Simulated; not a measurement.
P on the Si site (P_Si) in beta Si3N4 (start: the Si(1,4-fold) site; 84-site cell, 2×2×2 shifted sampling). The numbers are results of PBE, PAW (plane waves to 420 eV), not measurements. Total energies of the localised charge states, counted from that of charge +1, and their image corrections (point charge with alignment); the host's valence-band maximum lies at 8.028 eV on the cells' energy zero and its gap is 4.25 eV.

| charge | moment (μB) | E − E(first) (eV) | correction (eV) |
|---|---|---|---|
| +1 | not spin-polarised | 0.000 | 0.235 |
| 0 | 1.0 | 11.947 | 0.000 |
| −1 | not spin-polarised | 22.950 | 0.213 |

Derive the transition levels above the valence-band maximum and say which of them are thermodynamic.

A level is the Fermi energy at which two charges have equal formation energy: ε(q/q′) = [E(q′) + corr(q′) − E(q) − corr(q)] / (q − q′) − E_VBM.
ε(+1/0) = [(11.947 + 0.000) − (0.000 + 0.235)] / 1 − 8.028 = 3.68 eV
ε(0/−1) = [(22.950 + 0.213) − (11.947 + 0.000)] / 1 − 8.028 = 3.19 eV
Charge 0 lies above the lower envelope where its neighbours cross, so the level that counts is ε(+1/−1) = [(22.950 + 0.213) − (0.000 + 0.235)] / 2 − 8.028 = 3.44 eV.
Thermodynamic levels at least 0.1 eV inside the gap: (+1/−1) at 3.44 eV. They hold to tenths of an eV in this cell. Only the charges listed were compared. Flagged in the runs: a host whose relaxation on this sampling wasn't shown to rest.
